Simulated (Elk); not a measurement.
Elk is run on TaBeB (P-6m2, 3 atoms in the cell), and the run fails. The aim is a self-consistent single point with DFT, LDA (PW92), all-electron FP-LAPW, Elk's shipped species files, APW+lo basis with extra local orbitals.

Cell that was meant: a = 3.2499 Å, b = 3.2499 Å, c = 3.2461 Å, α = 90.00°, β = 90.00°, γ = 120.00°.

Part of the input:

```
tasks
  1

rgkmax
  8.0
```

Log, with long lists cut:

```
│ Elk code version 10.2.4 │

All units are atomic (Hartree, Bohr, etc.)

│ Ground-state run resuming from STATE.OUT │

Lattice vectors :
   6.141420976     -0.1044041566E-07   0.000000000
  -3.070710479       5.318626586       0.000000000
   0.000000000       0.000000000       6.134239973

Unit cell volume      :    200.3683534
   [... lines left out ...]
 atomic positions (lattice), magnetic fields (Cartesian) :
   1 :   0.66666667  0.33333333  0.50000000    0.00000000  0.00000000  0.00000000

Total number of atoms per unit cell :    3

Spin treatment :
 spin-unpolarised

Number of Bravais lattice symmetries :   24
Number of crystal symmetries         :   12
Crystal has no inversion symmetry
Complex Hermitian eigensolver will be used

k-point grid :     10    10     9
k-point offset :    0.000000000       0.000000000       0.000000000
k-point set is reduced with full crystal symmetry group
Total number of k-points :      110

Muffin-tin radius times maximum |G+k| :    8.000000000
 using average radius
Maximum |G+k| for APW functions       :    4.076086957
Maximum (1/2)|G+k|²                   :    8.307242439
Maximum |G| for potential and density :    16.00000000
 potential will be trimmed for |G| > 2 gkmax
Constant for pseudocharge density :   10
Radial integration step length :    4

G-vector grid sizes :     32    32    32
Number of G-vectors :    13831

Maximum angular momentum used for
 APW functions                      :    8
 outer part of muffin-tin           :    6
 inner part of muffin-tin           :    3

Total nuclear charge    :   -82.00000000
Total core charge       :    50.00000000
Total valence charge    :    32.00000000
Total excess charge     :    0.000000000
Total electronic charge :    82.00000000

Effective Wigner radius, rₛ :   0.8355559879

Number of empty states         :   12
Total number of valence states :   28
Total number of core states    :   50

Conduction state local-orbitals added automatically
Total number of local-orbitals :  226

Exchange-correlation functional :      3     0     0
 Perdew-Wang/Ceperley-Alder, Phys. Rev. B 45, 13244 (1992)
 gradient requirement :    0
 local density approximation (LDA)

Smearing type :    0
 Gaussian
Smearing width :   0.4997910000E-02
Effective electronic temperature (K) :    1578.215154

Mixing type :    3
 Broyden mixing, J. Phys. A: Math. Gen. 17, L317 (1984)
```

The error message:

```
Error(readstate): error opening STATE.OUT
```

Question: From the messages shown, name the fault and mend the input.

Answer: The fault is a resumed ground-state run without a saved state. Task 1 continues the self-consistent cycle from the STATE.OUT of an earlier run, and that file is missing. To fix it, use task 0, which starts from atomic densities. The program stopped before any SCF iteration.

The sound input it was made from differs as follows (other fixes are possible):
```diff
-  1
+  0
```

With that input, the run converged in 17 iterations: total energy -426027.4594 eV; Fermi level (on the code's own zero) 12.20 eV (DFT, LDA (PW92), all-electron FP-LAPW, Elk's shipped species files, APW+lo basis with extra local orbitals).

On the sound input: the starting cell comes from a database of computed structures (which also holds hypothetical and non-ambient phases and stackings), without a prior relaxation at this level. Spin polarisation is off. Values depend on the basis (sphere radii, cutoffs, local orbitals), which need not be converged.
